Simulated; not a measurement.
## (Si,Ge,Sn): Sn7Ge5Si4

A 32-atom cell of (Si,Ge,Sn) started in the diamond structure, site fractions Si 0.250, Ge 0.312, Sn 0.438, short-range order -0.40 among the nearest mixed sites of the first mixed sublattice (0 is random, a negative value favours unlike neighbours), space group P1 at the end.

The mixing enthalpy is taken against the end members in the diamond type, relaxed in the same cell and mesh.

Level of theory: PBE (plane waves to 420 eV, PAW). No spin–orbit coupling. Its k-point mesh 3×3×3, Fermi–Dirac width 0.01 eV.

The volume per atom comes out as 28.08 Å³ and the Ge–Sn bonds (within 1.22 times the sum of covalent radii) is 2.677 Å on average, from 2.639 to 2.719 (26). The Si–Sn bonds (within 1.22 times the sum of covalent radii) is 2.640 Å on average, from 2.608 to 2.673 (22). The Ge–Si bonds (within 1.22 times the sum of covalent radii) is 2.464 Å on average, from 2.442 to 2.485 (10) and the Sn–Sn bonds (within 1.22 times the sum of covalent radii) is 2.813 Å on average, from 2.797 to 2.839 (4). The mixing enthalpy per site of the mixed sublattice is 89 meV. The departure of the mean lattice parameter from Vegard's line comes out as under 0.15 %, inside the noise of the relaxations and the PBE gap over the mesh and listed points off it is closed or nearly so.

```xyz
32
Lattice="-6.0700 6.0737 6.0779 6.0689 -6.0795 6.0826 6.0809 6.0903 -6.0837" Properties=species:S:1:pos:R:3 pbc="T T T"
Sn     6.0445     3.0447    -3.1094
Sn     6.1072    -0.0036     0.0387
Ge     6.1705    -2.9023     2.9985
Sn     2.9750     6.0500    -3.0459
Sn     0.0332    -0.1080     0.0930
Sn     3.0087     3.0444    -0.0069
Si     3.0172    -0.0758     3.0386
Sn     6.0816     3.0605     2.9768
Sn     3.0338    -2.9234     6.1249
Ge     0.0036     5.9471    -0.0074
Sn     0.0505     3.0470     3.0645
Sn     2.9878     5.9589     2.9937
Sn     0.0362     0.0926     6.1074
Ge     2.9466     3.0888     6.1584
Sn    -3.0092     6.1711     2.9572
Sn    -3.0315     3.0085     6.1178
Ge     1.5553    -1.4216     4.4582
Si     7.6199     1.5610     1.4990
Si     1.4052     4.5562    -1.5102
Ge    -1.5342     1.5140     4.5330
Ge     1.6329     1.3907     1.6331
Si     4.5780     4.5697     1.4515
Sn     4.4445     1.4352     4.6312
Ge    -4.5010     4.5595     4.5177
Si    -1.4134     4.6306     1.4925
Ge     1.4266     7.4614     1.4177
Si     1.5721     4.4814     4.6651
Sn     4.6539    -4.4942     4.4730
Si     1.5079     1.7369     7.6144
Si     4.4334     4.4848    -4.6122
Ge     4.5823     1.5337    -1.5102
Ge     4.5372    -1.4856     1.6679
```
